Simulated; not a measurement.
Step 5 of the relaxation of Si on the N site in bulk hexagonal BN (AA'), charge +1: positions (Å) and forces (eV/Å). Method: PBE-D3(BJ), PAW (plane waves to 420 eV). 2×2×2 Γ-centred k-points, no spin polarisation. The relaxation began from the geometry relaxed at the charge before, with small random moves.

```
128
Lattice="10.0258 0.0000 0.0000 -5.0129 8.6826 0.0000 0.0000 0.0000 13.2420" Properties=species:S:1:pos:R:3:forces:R:3 pbc="T T T"
B      0.2492     1.5929     1.4117    0.2234    0.1474   -0.3598
B      1.2475     0.4563     4.4755   -0.3762    0.0432   -0.0835
Si    -0.2952     1.2779     3.6545   -0.2304   -0.0951   -0.4654
N      1.4756     0.8421     1.3836    0.0755   -0.0415   -0.0596
B     -0.0068     1.4538     8.3035    0.2667   -0.2643    0.0185
B      1.2596     0.7267    11.5656   -0.0525   -0.0368    0.0035
N      0.0036     1.4498    11.5965   -0.0173    0.0656   -0.0480
N      1.2517     0.7304     8.3093   -0.1356   -0.1757   -0.0012
B     -1.0474     3.7525     1.4936    0.0792   -0.1257   -0.0583
B     -0.2464     3.0262     4.4708    0.2258   -0.1697    0.0475
N     -1.4901     3.5486     4.9308    0.2023    0.2496    0.0011
N      0.2101     3.0285     1.3696    0.1018    0.2048   -0.0011
B     -1.2548     3.6208     8.3287    0.0439   -0.0588   -0.0071
B      0.0032     2.9015    11.5658    0.0111   -0.1015   -0.0044
N     -1.2503     3.6219    11.5676   -0.0164   -0.0190    0.0169
N     -0.0005     2.8936     8.3088   -0.1683    0.2808    0.0071
B     -2.3008     5.9087     1.5895   -0.0222    0.0331    0.0115
B     -1.4659     4.9749     5.1634   -0.3456   -0.2087    0.0103
N     -2.7219     5.6671     5.2304    0.0685   -0.1251   -0.0116
N     -1.0462     5.1883     1.5648    0.0043    0.0113    0.0359
B     -2.5095     5.7918     8.3542    0.0050   -0.0311    0.0025
B     -1.2505     5.0692    11.5622    0.0194    0.0053   -0.0142
N     -2.5031     5.7913    11.5700   -0.0208    0.0285    0.0181
N     -1.2563     5.0668     8.3518    0.0064    0.0352   -0.0033
B     -3.5433     8.0736     1.5002    0.0370    0.0968   -0.0564
B     -2.7034     7.0928     5.1630    0.1753    0.2454   -0.0276
N     -3.9354     7.7957     4.9197   -0.1317   -0.1162    0.0798
N     -2.2977     7.3565     1.5675   -0.0075   -0.0107    0.0371
B     -3.7618     7.9620     8.3286   -0.0273    0.1695   -0.0173
B     -2.5020     7.2384    11.5627   -0.0407   -0.0089   -0.0092
N     -3.7568     7.9622    11.5687    0.0499    0.0046    0.0128
N     -2.5099     7.2385     8.3509    0.0053   -0.0360    0.0079
B      2.7324     1.5734     1.4710   -0.1746   -0.0637    0.0206
B      3.5581     0.5982     5.1200    0.1368    0.1574    0.0062
N      2.3351     1.3169     4.8196    0.2183   -0.2796    0.0589
N      3.9704     0.8443     1.5707    0.0944    0.0294   -0.0252
B      2.5040     1.4489     8.3312   -0.0288    0.0686   -0.0098
B      3.7643     0.7272    11.5615   -0.0124   -0.0402   -0.0136
N      2.5109     1.4499    11.5582    0.0383    0.0535   -0.0066
N      3.7560     0.7261     8.3505    0.0544   -0.0382    0.0051
B      1.4737     3.7535     1.4649   -0.2088   -0.1667    0.0183
B      2.2980     2.7733     4.8617   -0.1352    0.2509   -0.0312
N      1.0532     3.5462     4.8141   -0.3062    0.1633    0.0027
N      2.7141     3.0166     1.5193    0.0764    0.0434   -0.0309
B      1.2505     3.6203     8.3321    0.0176   -0.0528   -0.0258
B      2.5110     2.8974    11.5534   -0.0147    0.0123   -0.0187
N      1.2571     3.6208    11.5564    0.0355    0.0421   -0.0045
N      2.5039     2.8968     8.3279   -0.0072    0.0266   -0.0040
B      0.2077     5.9129     1.5800    0.0091    0.0009    0.0058
B      1.0451     4.9694     5.1182    0.0133   -0.4358   -0.0778
N     -0.2122     5.6748     5.1914    0.1516    0.1660   -0.0027
N      1.4603     5.1900     1.5663    0.0649    0.0822   -0.0293
B     -0.0021     5.7915     8.3616   -0.0640   -0.0137    0.0099
B      1.2572     5.0687    11.5602   -0.0410   -0.0034   -0.0124
N      0.0028     5.7918    11.5696    0.0560    0.0170    0.0221
N      1.2491     5.0675     8.3506    0.0267   -0.0251    0.0006
B     -1.0427     8.0811     1.5826   -0.0556   -0.0018    0.0130
B     -0.2119     7.1173     5.2473   -0.0072    0.0749   -0.0018
N     -1.4593     7.8396     5.1928   -0.1711   -0.1577   -0.0124
N      0.2089     7.3591     1.6290    0.1028    0.0052   -0.0006
B     -1.2570     7.9618     8.3618    0.0086    0.0264   -0.0027
B      0.0035     7.2394    11.5711   -0.0363   -0.0498   -0.0218
N     -1.2503     7.9621    11.5708    0.0624    0.0504    0.0189
N     -0.0034     7.2386     8.3706   -0.0102   -0.0271   -0.0003
B      5.2183     1.5713     1.6155   -0.0275    0.0150    0.0232
B      6.0241     0.6021     5.2369   -0.0775   -0.0302    0.0010
N      4.7897     1.3344     5.2151   -0.0816   -0.0668   -0.0489
N      6.4786     0.8492     1.6532    0.1191   -0.0473   -0.0039
B      5.0102     1.4491     8.3491   -0.0537    0.0111    0.0089
B      6.2685     0.7256    11.5764    0.0202    0.0447   -0.0122
N      5.0173     1.4510    11.5747   -0.0074   -0.0326    0.0140
N      6.2636     0.7269     8.3437    0.0130   -0.0377   -0.0157
B      3.9660     3.7398     1.6005    0.0020   -0.0305    0.0155
B      4.7925     2.7755     5.1332    0.0292   -0.0325   -0.0101
N      3.5378     3.4948     5.0498    0.0533   -0.0085   -0.0023
N      5.2185     3.0146     1.6336    0.0225    0.0427   -0.0153
B      3.7560     3.6206     8.3438    0.0134   -0.0360    0.0018
B      5.0154     2.8972    11.5682    0.0504    0.0415   -0.0217
N      3.7637     3.6220    11.5659   -0.0023   -0.0368    0.0102
N      5.0097     2.8962     8.3432   -0.0041    0.0349   -0.0045
B      2.7135     5.9076     1.6113    0.0321   -0.0317    0.0276
B      3.5448     4.9416     5.1308   -0.0391   -0.0587    0.0065
N      2.2941     5.6591     5.2130    0.0819    0.0687   -0.0176
N      3.9649     5.1863     1.6321    0.0067    0.0258   -0.0177
B      2.5030     5.7898     8.3489   -0.0066    0.0488    0.0114
B      3.7637     5.0679    11.5670   -0.0317    0.0325   -0.0112
N      2.5098     5.7917    11.5744    0.0425    0.0255    0.0100
N      3.7564     5.0678     8.3436   -0.0121   -0.0347   -0.0108
B      1.4599     8.0802     1.6446   -0.0231    0.0308    0.0139
B      2.2805     7.0917     5.2376   -0.2250    0.1112   -0.0227
N      1.0342     7.8380     5.2659    0.1358   -0.1105   -0.0139
N      2.7194     7.3606     1.6484    0.0351    0.0852    0.0143
B      1.2496     7.9613     8.3557    0.0326    0.0238    0.0088
B      2.5088     7.2387    11.5770    0.0223   -0.0435   -0.0207
N      1.2571     7.9620    11.5840   -0.0082    0.0357    0.0255
N      2.5041     7.2383     8.3419   -0.0575   -0.0425   -0.0122
B      7.7065     1.5897     1.6371   -0.2748    0.1537   -0.0451
B      8.3639     0.4909     4.7202    0.0353    0.0493    0.2708
N      7.2589     1.3196     5.0596   -0.0854    0.2336    0.0701
N      9.0061     0.8638     1.7114    0.4732    0.0923    0.7781
B      7.5174     1.4506     8.3222    0.0768   -0.1193    0.0220
B      8.7741     0.7259    11.5753    0.0627    0.0336    0.0125
N      7.5230     1.4510    11.5851   -0.0233   -0.0452    0.0251
N      8.7732     0.7218     8.3081   -0.2322    0.2533   -0.0262
B      6.4658     3.7426     1.6141    0.0149   -0.0163    0.0037
B      7.2960     2.7888     5.0191   -0.0643   -0.3720   -0.0280
N      6.0511     3.4982     5.1224   -0.0974    0.1128    0.0160
N      7.7284     3.0189     1.5768   -0.0329   -0.0036    0.0155
B      6.2631     3.6205     8.3424   -0.0136   -0.0108    0.0091
B      7.5211     2.8979    11.5709    0.0541    0.0474   -0.0186
N      6.2698     3.6214    11.5757   -0.0385   -0.0163    0.0220
N      7.5167     2.8969     8.3226    0.0236    0.0072   -0.0239
B      5.2187     5.9022     1.6142    0.0094    0.0057   -0.0027
B      6.0536     4.9454     5.1551    0.0418   -0.0194    0.0129
N      4.8006     5.6682     5.1224   -0.0524   -0.1333    0.0106
N      6.4713     5.1856     1.6220    0.0239    0.0153   -0.0211
B      5.0096     5.7903     8.3415    0.0248    0.0589    0.0134
B      6.2687     5.0680    11.5681    0.0503    0.0155   -0.0128
N      5.0165     5.7923    11.5751   -0.0020   -0.0292    0.0223
N      6.2630     5.0674     8.3482   -0.0306   -0.0183    0.0019
B      3.9754     8.0524     1.6365   -0.0641   -0.1907   -0.0482
B      4.7980     7.1000     5.0164    0.2217    0.2207   -0.0900
N      3.5193     7.8007     5.0552   -0.0870   -0.1300    0.1151
N      5.2229     7.3571     1.5776   -0.0117    0.0024    0.0236
B      3.7573     7.9619     8.3215    0.0350   -0.0603    0.0191
B      5.0168     7.2371    11.5711   -0.0146    0.0686   -0.0198
N      3.7625     7.9629    11.5855    0.0280   -0.0301    0.0256
N      5.0105     7.2389     8.3208   -0.0075   -0.0840   -0.0168
```

The cell's energy here lies 0.44 eV above the relaxed end, reached after 19 steps.
